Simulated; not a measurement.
A structure of MoS2 on InSe (MoS2 trigonal-prismatic (1H); layers strained to one cell) off equilibrium:

```xyz
64
Lattice="10.6599 0.0000 0.0000 -5.3300 9.2318 0.0000 0.0000 0.0000 29.7000" Properties=species:S:1:pos:R:3 pbc="T T T"
Se     2.2843     0.4396     9.0000
Se     1.5229     4.3961     9.0000
Se     0.7614     8.3526     9.0000
Se     5.3300     3.0773     9.0000
Se     4.5686     7.0337     9.0000
Se     9.1371     1.7584     9.0000
Se    -2.2843     5.7149     9.0000
In     0.7614     2.1980    10.2800
In     0.0000     6.1545    10.2800
In     4.5686     0.8792    10.2800
In     3.8071     4.8357    10.2800
In     3.0457     8.7922    10.2800
In     7.6143     3.5169    10.2800
In    -3.8071     7.4733    10.2800
In     0.7614     2.1980    13.1000
In     0.0000     6.1545    13.1000
In     4.5686     0.8792    13.1000
In     3.8071     4.8357    13.1000
In     3.0457     8.7922    13.1000
In     7.6143     3.5169    13.1000
In    -3.8071     7.4733    13.1000
Se     2.2843     0.4396    14.3800
Se     1.5229     4.3961    14.3800
Se     0.7614     8.3526    14.3800
Se     5.3300     3.0773    14.3800
Se     4.5686     7.0337    14.3800
Se     9.1371     1.7584    14.3800
Se    -2.2843     5.7149    14.3800
S     -2.6650     4.6159    17.5800
S     -2.6650     7.6932    17.5800
S      0.0000     0.0000    17.5800
S      0.0000     3.0773    17.5800
S      0.0000     6.1545    17.5800
S      2.6650     1.5386    17.5800
S      2.6650     4.6159    17.5800
S      2.6650     7.6932    17.5800
S      5.3300     0.0000    17.5800
S      5.3300     3.0773    17.5800
S      5.3300     6.1545    17.5800
S      7.9950     1.5386    17.5800
Mo     8.8833     3.0773    19.1400
Mo    -1.7767     6.1545    19.1400
Mo    -4.4417     7.6932    19.1400
Mo     0.8883     1.5386    19.1400
Mo     0.8883     4.6159    19.1400
Mo    -1.7767     9.2318    19.1400
Mo     3.5533     3.0773    19.1400
Mo     3.5533     6.1545    19.1400
Mo     0.8883     7.6932    19.1400
Mo     6.2183     1.5386    19.1400
Mo     6.2183     4.6159    19.1400
Mo     8.8833     0.0000    19.1400
S     -2.6650     4.6159    20.7000
S     -2.6650     7.6932    20.7000
S      0.0000     0.0000    20.7000
S      0.0000     3.0773    20.7000
S      0.0000     6.1545    20.7000
S      2.6650     1.5386    20.7000
S      2.6650     4.6159    20.7000
S      2.6650     7.6932    20.7000
S      5.3300     0.0000    20.7000
S      5.3300     3.0773    20.7000
S      5.3300     6.1545    20.7000
S      7.9950     1.5386    20.7000
```

Calculation: PBE+D3(BJ) (plane waves to 420 eV, PAW). Spin–orbit coupling is left out; the runs are not spin-polarised. Its k-point mesh 3×3×1, Fermi–Dirac width 0.01 eV. A dipole correction is on.

Problem. What forces act on the atoms (eV/Å, in the order given)?

Solution. 
```tsv
atom	Fx	Fy	Fz
Se1	0.003	0.000	-0.084
Se2	0.003	-0.001	-0.084
Se3	-0.001	0.003	-0.084
Se4	0.000	0.000	-0.072
Se5	-0.002	-0.002	-0.084
Se6	-0.001	0.003	-0.084
Se7	-0.003	-0.002	-0.084
In8	0.003	-0.002	0.206
In9	0.000	0.000	0.208
In10	-0.001	-0.008	0.198
In11	-0.006	0.005	0.198
In12	0.000	0.004	0.206
In13	0.008	0.003	0.198
In14	-0.003	-0.002	0.206
In15	-0.017	0.009	-0.190
In16	0.000	0.000	-0.197
In17	0.001	-0.009	-0.193
In18	-0.008	0.004	-0.193
In19	0.000	-0.019	-0.190
In20	0.007	0.005	-0.193
In21	0.016	0.010	-0.190
Se22	-0.021	-0.059	0.058
Se23	-0.049	-0.008	0.050
Se24	0.031	-0.038	0.050
Se25	0.000	0.000	-0.116
Se26	-0.041	0.048	0.058
Se27	0.062	0.011	0.058
Se28	0.018	0.046	0.050
S29	-0.013	-0.070	-0.607
S30	0.002	-0.014	-0.726
S31	0.000	0.000	-0.743
S32	0.011	0.008	-0.726
S33	0.000	0.000	-0.767
S34	0.029	0.067	-0.598
S35	0.067	0.024	-0.607
S36	-0.013	0.006	-0.726
S37	-0.054	0.046	-0.607
S38	0.000	0.000	-0.345
S39	0.044	-0.058	-0.598
S40	-0.072	-0.009	-0.598
Mo41	-0.015	-0.019	-0.032
Mo42	-0.016	-0.012	-0.062
Mo43	-0.005	-0.009	-0.054
Mo44	0.010	0.000	-0.054
Mo45	0.018	-0.008	-0.062
Mo46	-0.008	0.022	-0.032
Mo47	0.026	0.006	0.024
Mo48	0.024	-0.004	-0.032
Mo49	-0.002	0.020	-0.062
Mo50	-0.018	0.019	0.024
Mo51	-0.008	-0.025	0.024
Mo52	-0.005	0.009	-0.054
S53	-0.002	0.000	0.693
S54	0.000	0.000	0.692
S55	0.000	0.000	0.694
S56	0.000	0.000	0.692
S57	0.000	0.000	0.691
S58	0.001	0.002	0.693
S59	0.001	-0.001	0.693
S60	0.000	0.000	0.692
S61	0.001	0.002	0.693
S62	0.000	0.000	0.695
S63	0.001	-0.002	0.693
S64	-0.002	0.000	0.693
```
